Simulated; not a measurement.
We consider CsCl-type TlI (high-temperature phase), described by r²SCAN (plane waves, PAW).

Settings: plane-wave cutoff 560 eV, 8×8×8 k mesh, Fermi–Dirac smearing 0.01 eV, scalar-relativistic PAW data made under PBE.

Cell (measured lattice):

```yaml
crystal:
  lattice:
    - [4.20500, 0.00000, 0.00000]
    - [0.00000, 4.20500, 0.00000]
    - [0.00000, 0.00000, 4.20500]
  atoms:
    - { symbol: Tl, position: [0.00000, 0.00000, 0.00000] }
    - { symbol: I, position: [0.50000, 0.50000, 0.50000] }
```

**Question.** What does this level give for the band gap, smallest direct gap on the k points sampled and Γ–Γ gap?

**Answer.** 
- band gap = 1.98 eV
- smallest direct gap on the k points sampled = 2.42 eV
- Γ–Γ gap = 7.29 eV

Note: cell and atoms aren't relaxed at this level (pressure 0.6 GPa).

Spin–orbit coupling is not included; with these elements it can move the gap by several tenths of an eV or more.

The computed numbers hold no vibrational or temperature effects.

Computing time: about 18 core-seconds (a rough figure).
